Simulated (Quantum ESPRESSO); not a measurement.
A user runs Quantum ESPRESSO on GdPd3 (Pm-3m, 4 atoms in the cell) and asks whether the run is sound. The aim is a self-consistent single point with DFT, LDA (PZ), plane waves, SSSP 1.1.2 efficiency (PBE) pseudopotentials.

The input file:

```fortran
&CONTROL
 calculation = 'scf'
 outdir = './tmp/'
 pseudo_dir = './'
 tprnfor = .true.
 tstress = .true.
/
&SYSTEM
 ibrav = 1
 celldm(1) = 7.785123613
 nat = 4
 ntyp = 2
 ecutwfc = 60
 ecutrho = 480
 occupations = 'smearing'
 smearing = 'cold'
 degauss = 0.0073499
 tot_charge = -1
 nspin = 2
 starting_magnetization(1) = 0.389
 input_dft = 'pz'
/
&ELECTRONS
 conv_thr = 1.0e-11
 mixing_beta = 0.4
/
ATOMIC_SPECIES
Gd   157.2500  Gd.GGA-PBE-paw-v1.0.UPF
Pd   106.4200  Pd_ONCV_PBE-1.0.oncvpsp.upf
ATOMIC_POSITIONS {crystal}
Gd    0.000000000    0.000000000    0.000000000
Pd    0.000000000    0.500000000    0.500000000
Pd    0.500000000    0.000000000    0.500000000
Pd    0.500000000    0.500000000    0.000000000
K_POINTS {automatic}
5 5 5  0 0 0
```

Output, abridged:

```
     G-vector sticks info
     --------------------
     sticks:   dense  smooth     PW     G-vecs:    dense   smooth      PW
     Sum        2313    1153    333                83647    29423    4553

     bravais-lattice index     =            1
     lattice parameter (alat)  =       7.7851  a.u.
   [... lines left out ...]
     atomic species   magnetization
     Gd              0.389
     Pd              0.000

     48 Sym. Ops., with inversion, found

   Cartesian axes

     site n.     atom                  positions (alat units)
         1        Gd     tau(   1) = (   0.0000000   0.0000000   0.0000000  )
         2        Pd     tau(   2) = (   0.0000000   0.5000000   0.5000000  )
         3        Pd     tau(   3) = (   0.5000000   0.0000000   0.5000000  )
         4        Pd     tau(   4) = (   0.5000000   0.5000000   0.0000000  )

     number of k points=    10  Marzari-Vanderbilt smearing, width (Ry)=  0.0073
                       cart. coord. in units 2pi/alat
        k(    1) = (   0.0000000   0.0000000   0.0000000), wk =   0.0080000
        k(    2) = (   0.0000000   0.0000000   0.2000000), wk =   0.0480000
        k(    3) = (   0.0000000   0.0000000   0.4000000), wk =   0.0480000
   [... 7 lines left out ...]

     Dense  grid:    83647 G-vectors     FFT dimensions: (  60,  60,  60)

     Smooth grid:    29423 G-vectors     FFT dimensions: (  40,  40,  40)

     Initial potential from superposition of free atoms

     starting charge      71.9938, renormalised to      73.0000
     Self-consistent Calculation

     iteration #  1     ecut=    60.00 Ry     beta= 0.40

     Threshold (ethr) on eigenvalues was too large:
     Diagonalizing with lowered threshold

     total energy              =   -1426.51315057 Ry
     estimated scf accuracy    <       0.37133552 Ry

     total magnetization       =     6.99 Bohr mag/cell
     absolute magnetization    =     7.31 Bohr mag/cell

     iteration #  2     ecut=    60.00 Ry     beta= 0.40

     total energy              =   -1426.52424773 Ry
     estimated scf accuracy    <       0.11868385 Ry

   [... lines left out ...]

     total energy              =   -1426.62069173 Ry
     estimated scf accuracy    <          1.2E-11 Ry

     total magnetization       =     6.98 Bohr mag/cell
     absolute magnetization    =     7.00 Bohr mag/cell

     iteration # 17     ecut=    60.00 Ry     beta= 0.40

     Magnetic moment per site  (integrated on atomic sphere of radius R)
     atom   1 (R=0.292)  charge= 15.6894  magn=  6.8614
     atom   2 (R=0.292)  charge= 16.9999  magn=  0.0069
     atom   3 (R=0.292)  charge= 16.9999  magn=  0.0069
     atom   4 (R=0.292)  charge= 16.9999  magn=  0.0069
     End of self-consistent calculation

     the Fermi energy is    19.6893 ev

!    total energy              =   -1426.62069173 Ry
     estimated scf accuracy    <          7.6E-12 Ry
     smearing contrib. (-TS)   =      -0.00014195 Ry
     internal energy E=F+TS    =   -1426.62054978 Ry

     total magnetization       =     6.98 Bohr mag/cell
     absolute magnetization    =     7.00 Bohr mag/cell

     convergence has been achieved in  17 iterations

     Forces acting on atoms (cartesian axes, Ry/au):

     atom    1 type  1   force =     0.00000000    0.00000000    0.00000000
   [... zero for the other atoms too ...]

     Total force =     0.000000     Total SCF correction =     0.000000

          total   stress  (Ry/bohr**3)                   (kbar)     P=      444.56
   0.00302206   0.00000000   0.00000000          444.56        0.00        0.00
   0.00000000   0.00302206   0.00000000            0.00      444.56        0.00
   0.00000000   0.00000000   0.00302206            0.00        0.00      444.56

   JOB DONE.
```

Question: Is this run sound? If not, what is wrong?

Answer: The run is not sound. The fault is an unintended net charge. A charged periodic cell changes the electron count and is neutralised by a uniform background, so energy, forces and pressure belong to another system. To fix it, remove the charge. The run converged in 17 iterations without an error; against the sound input the pressure goes from -9.50 to 44.46 GPa and the size of the net moment hardly changes (1.77 to 1.75 μB/atom).

The sound input it was made from differs as follows (other fixes are possible):
```diff
- tot_charge = -1
```

With that input, the run converged in 20 iterations: free energy E − TS -19428.8098 eV; Fermi level (on the code's own zero) 17.96 eV; pressure -9.50 GPa; size of the cell's spin moment 7.08 μB; site moments (μB, in the program's spheres or projections) Gd 6.92, Pd 0.02, Pd 0.02, Pd 0.02 (DFT, LDA (PZ), plane waves, SSSP 1.1.2 efficiency (PBE) pseudopotentials).

On the sound input: the starting cell comes from a database of computed structures (which also holds hypothetical and non-ambient phases and stackings), without a prior relaxation at this level. With one magnetic atom in the cell only a parallel order is possible. With U or open f shells several self-consistent states can exist. The f electrons are in the valence without U or exact exchange, which can misplace them near the Fermi level. Spin-orbit terms, which matter for f shells, are left out. The pseudopotentials were generated for PBE but are used with LDA (`input_dft = 'pz'`), an inconsistency kept in both runs that can shift energies and pressures; LDA pseudopotentials would be the consistent choice. With a pressure of about -10 GPa the cell is away from its equilibrium volume at this level.
